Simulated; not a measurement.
Worked example: self-consistent single point of the (110) slab of ScAl3 (cut from a parent of space group no. 221; 8 atoms in the cell)

Method of the run: PBE, PAW files (plane waves).

The input file:

Input:
```yaml
crystal:
  lattice:
    - [4.08781000, 0.00000000, 0.00000000]
    - [0.00000000, 5.78103600, 0.00000000]
    - [0.00000000, 0.00000000, 18.33580000]
  atoms:
    - { symbol: Sc, position: [0.00501800, 0.61726900, 0.45971200] }
    - { symbol: Sc, position: [0.00305000, 0.12686000, 0.61778000] }
    - { symbol: Al, position: [0.49695300, 0.86620200, 0.38081600] }
    - { symbol: Al, position: [0.49322100, 0.37881600, 0.37977900] }
    - { symbol: Al, position: [0.00049400, 0.12161200, 0.46254000] }
    - { symbol: Al, position: [0.50680100, 0.38529900, 0.53864300] }
    - { symbol: Al, position: [0.50182300, 0.87933200, 0.54277900] }
    - { symbol: Al, position: [-0.00735900, 0.62460800, 0.61795200] }
basis:
  ecutwfc: 420.0
kpoints:
  mp_grid: { grid: [7, 5, 1] }
hamiltonian:
  xc: pbe
  pseudopotentials: { paw: { folder: ./paw }, kind: paw }
efield:
  axis: 3
  dipole_correction: true
scf:
  occupations: { method: fermi_dirac, width: 0.1 }
output:
  forces: true
  eigenvalues: true
```

Log, with long lists cut:

```
WARN dft: RAYON_NUM_THREADS=1 ignored (pool sized by the plan → 1); use --threads N
Pseudopotentials: kind: paw
Pseudopotential: Sc, paw, valence charge 11
Pseudopotential: Al, paw, valence charge 3
Crystal: 8 atoms, lattice volume = 433.308 Å³
Basis set: ecut = 420 eV, 8471 PW (Γ), exchange–correlation on 60×80×250 points (8 copies of the dense FFT grid, shifted against one another)
Bands: 28, of which v1, the nominal top of the filled ones, is band 20 counted from 1 (19 counted from 0)
Symmetry: 1 space group operations
Space group: P1 (ITA 1), of the structure as read, at distance tolerance 7.6e-5 Å
k-points: 18 of 35 (time reversal used)
Initial density: superposition of atomic densities (neutral atoms: chi_scale 0, normalization atom)
Initial wavefunctions: pseudopotential atomic-orbital guess
Eigensolver: davidson
Functional: x = pbe(κ = 0.804, μ = 0.2195149727645171), c = pbe(β = 0.06672455060314922)
SCF iter   1: F=—  HF=-7498.789148 eV  |F-HF|=—  |Δ(HF+E_count)|=         —  Δρ=2.32e-2  dr2=1.83e1  ethr=3.10e-3  p=0.000 e·Å  D=1.20e-7 V/Å  ΔV_dip=-0.00 eV  dr2_dipole=4.78e-2  V_vac-E_F(+/−)=6.77/6.77 eV  ⟨swp⟩=8.4  Hψ=2905  notcnv=0
all-band conjugate gradients solve this SCF's bands
efield: sawtooth ramp at fractional position 0.9489 (placed from the atoms, in the widest stretch of the axis that holds none …
preconditioner: auto → LDOS
SCF iter   2: F=—  HF=-7495.851186 eV  |F-HF|=—  |Δ(HF+E_count)|=    2.94e0  Δρ=1.21e-2  dr2=1.11e0  ethr=3.10e-3  p=-0.022 e·Å  D=-9.00e-3 V/Å  ΔV_dip=0.17 eV  dr2_dipole=3.98e-2  V_vac-E_F(+/−)=4.02/3.85 eV  ⟨swp⟩=4.0  Hψ=1408  notcnv=0
SCF iter   3: F=—  HF=-7495.818087 eV  |F-HF|=—  |Δ(HF+E_count)|=   3.31e-2  Δρ=4.04e-3  dr2=2.68e-1  ethr=2.76e-3  p=0.038 e·Å  D=1.59e-2 V/Å  ΔV_dip=-0.29 eV  dr2_dipole=9.60e-3  V_vac-E_F(+/−)=4.08/4.37 eV  ⟨swp⟩=3.8  Hψ=1155  notcnv=0
SCF iter   4: F=—  HF=-7495.786918 eV  |F-HF|=—  |Δ(HF+E_count)|=   3.12e-2  Δρ=1.13e-3  dr2=2.70e-2  ethr=6.70e-4  p=0.049 e·Å  D=2.06e-2 V/Å  ΔV_dip=-0.38 eV  dr2_dipole=1.61e-5  V_vac-E_F(+/−)=3.83/4.20 eV  ⟨swp⟩=3.2  Hψ=939  notcnv=0
SCF iter   5: F=—  HF=-7495.783705 eV  |F-HF|=—  |Δ(HF+E_count)|=   3.21e-3  Δρ=2.94e-4  dr2=7.96e-4  ethr=6.75e-5  p=0.050 e·Å  D=2.09e-2 V/Å  ΔV_dip=-0.38 eV  dr2_dipole=1.20e-5  V_vac-E_F(+/−)=3.72/4.11 eV  ⟨swp⟩=2.5  Hψ=784  notcnv=0
SCF iter   6: F=—  HF=-7495.783707 eV  |F-HF|=—  |Δ(HF+E_count)|=   2.29e-6  Δρ=8.90e-5  dr2=5.56e-5  ethr=1.99e-6  p=0.052 e·Å  D=2.18e-2 V/Å  ΔV_dip=-0.40 eV  dr2_dipole=1.34e-6  V_vac-E_F(+/−)=3.70/4.10 eV  ⟨swp⟩=2.3  Hψ=889  notcnv=0
SCF iter   7: F=—  HF=-7495.783716 eV  |F-HF|=—  |Δ(HF+E_count)|=   8.94e-6  Δρ=2.36e-5  dr2=6.13e-6  ethr=1.39e-7  p=0.053 e·Å  D=2.20e-2 V/Å  ΔV_dip=-0.40 eV  dr2_dipole=2.66e-8  V_vac-E_F(+/−)=3.70/4.10 eV  ⟨swp⟩=3.0  Hψ=1003  notcnv=0
SCF iter   8: F=—  HF=-7495.783719 eV  |F-HF|=—  |Δ(HF+E_count)|=   2.73e-6  Δρ=6.85e-6  dr2=3.39e-7  ethr=1.53e-8  p=0.053 e·Å  D=2.22e-2 V/Å  ΔV_dip=-0.41 eV  dr2_dipole=2.23e-8  V_vac-E_F(+/−)=3.70/4.10 eV  ⟨swp⟩=2.7  Hψ=854  notcnv=0
SCF iter   9: F=-7495.783719 eV  HF=-7495.783719 eV  |F-HF|=5.50e-9  |Δ(HF+E_count)|=   1.72e-7  Δρ=2.40e-6  dr2=3.06e-8  ethr=2.50e-10  p=0.053 e·Å  D=2.22e-2 V/Å  ΔV_dip=-0.41 eV  dr2_dipole=1.47e-12  V_vac-E_F(+/−)=3.70/4.10 eV  ⟨swp⟩=14.6  [...]
SCF 1 converged in 9 iterations: F = -7495.783719 eV  dr2 = 3.06e-8
SCF converged after 9 iterations
Free energy (F): -7495.783719 eV
Harris-Foulkes:  -7495.783719 eV  (|F-HF|=5.50e-9)
Internal energy: -7495.630140 eV  (E = F + TS)
E sigma→0 (E₀):  -7495.706930 eV
Entropy (-TS):   -0.153579 eV (-19.197 meV/atom)
Fermi energy:    0.259872 eV
Dipole field:    D = 0.022223 V/Å  (p = 0.053216 e·Å, saw-weighted, corrected)
Work function:   Φ+ = 3.6971 eV   Φ− = 4.1047 eV
Levels:          The Fermi level and band energies are counted from a zero that moves with the ramp; work functions are not
--- Per-component energies (eV) ---
  E_band       = -599.154948
  E_kinetic    = 542.242402
  E_local      = -10893.821682  (includes V_loc(G=0)·N_el)
  E_nonlocal   = 347.627559
  E_hartree    = 5075.536305
  E_xc         = -391.608456
  E_vxc        = -377.648468  (∫ρ·V_xc dr)
  E_paw        = -4798.846334  (= ΣΔE_a)
  E_vpaw       = -368.363599  (= ΣTr[D̂ρ^β])
  E_aug_tail   = 0.000075  (compensation charges beyond the density's cutoff)
  E_efield     = 0.000591  (sawtooth field / dipole correction)
  E_vefield    = -0.269921  (∫n·V_field dr)
  E_ewald      = 2623.239401
  E_smearing   = -0.153579  (= −TS)
  E_closure    = 0.000000  (closes the sum)
  Σ components = -7495.783719   (vs F -7495.783719, Δ=0.00e0)
--- Forces (eV/Å), atoms counted from 1 ---
  atom   1  Sc    -0.16834435     0.45081955     0.01365952
  atom   2  Sc     0.00929578     0.12144325     0.20725780
  atom   3  Al     0.07141744     0.69185294     0.33959034
  atom   4  Al     0.12428006    -0.75398381     0.28134740
  atom   5  Al     0.00292868    -0.06907512    -1.07962761
  atom   6  Al    -0.13274444    -0.32459693     0.29198470
  atom   7  Al     0.00205663    -0.18305473    -0.12589375
  atom   8  Al     0.09111165     0.06659628     0.07166178
  max |Σ_I F_I| component: 1.98e-5 eV/Å
--- Band table (eV; the first three rows and the last of 18) ---
  k-point 0: bands = ["-49.5121", "-48.7055", "-28.3209", "-28.1383", "-28.0344", "-27.4221", "-27.3921", "-27.3802", "-8.6016", "-6.4653", "-4.6096", "-4.3229", "-3.0475", "-2.4199", "-2.1444", "-0.8897", "-0.6956", "-0.6139", "0.2942", "0.3856", [...]
  k-point 1: bands = ["-49.5121", "-48.7055", "-28.3209", "-28.1383", "-28.0347", "-27.4221", "-27.3921", "-27.3805", "-8.4238", "-6.4048", "-5.6114", "-3.8233", "-3.3686", "-2.2856", "-1.3093", "-0.8901", "-0.8425", "-0.5627", "-0.0102", "0.3210", [...]
  k-point 2: bands = ["-49.5121", "-48.7055", "-28.3209", "-28.1383", "-28.0351", "-27.4221", "-27.3921", "-27.3811", "-7.9180", "-7.0127", "-5.6180", "-4.7664", "-2.8421", "-1.9119", "-1.1604", "-0.8762", "-0.6209", "-0.4550", "-0.2884", "0.5936", [...]
  k-point 17: bands = ["-49.5112", "-48.7044", "-28.3188", "-28.1594", "-28.0325", "-27.4214", "-27.4178", "-27.3775", "-6.9352", "-5.5057", "-5.0688", "-4.5070", "-3.9128", "-2.6329", "-2.3241", "-1.6931", "-1.2522", "-1.0075", "-0.6320", [...]
```

The run converged in 9 iterations.

The starting cell comes from a database of computed structures (which also holds hypothetical and non-ambient phases and stackings), without a prior relaxation at this level. The slab is cut from that crystal, and its faces are unrelaxed. Its atoms were displaced at random. Forces in this geometry exceed 1 eV/Å.
